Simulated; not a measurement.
# SiSn (model structure, started from the MnP type, Pnma, No. 62, 8 atoms in the cell): properties by level of theory

```json
[
 {"level (code)": "PBE", "equilibrium volume per atom (Å³/atom)": "[?]", "enthalpy of formation (eV/atom)": "0.293"},
 {"level (code)": "PBEsol", "equilibrium volume per atom (Å³/atom)": "21.59", "enthalpy of formation (eV/atom)": "[?]"},
 {"level (code)": "PBE-D3(BJ)", "equilibrium volume per atom (Å³/atom)": "21.59", "enthalpy of formation (eV/atom)": "0.266"}
]
```

**Question.** Fill in the missing entries.

**Answer.** 
- PBE, equilibrium volume per atom (Å³/atom): 22.69
- PBEsol, enthalpy of formation (eV/atom): 0.255

The program's density-functional and Hartree–Fock values are scalar-relativistic unless marked +SOC, with PAW data made under PBE.

Computed values are for the static lattice. Enthalpies of formation are taken against β-Sn and diamond-structure Si at the same level.

A model structure was made by putting elements into a prototype or built by hand; it is no filed structure, need not be a known phase, and can be a saddle point held by its symmetry.
